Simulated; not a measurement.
```xyz
4
Lattice="3.5372 0.0000 0.0000 -1.7686 3.0633 0.0000 0.0000 0.0000 5.7141" Properties=species:S:1:pos:R:3 pbc="T T T"
In     1.7686     1.0211     2.8603
In     0.0000     2.0422     0.0032
N      1.7686     1.0211     5.0252
N      0.0000     2.0422     2.1682
```

**Question.** The LDA or GGA of the relaxation leaves this crystal with little or no gap. Does r2SCAN open one on the same cell?

**Answer.** Yes, about 0.08 eV on the k mesh, so it isn't safe to treat it as a metal.

Spin-orbit coupling is left out.
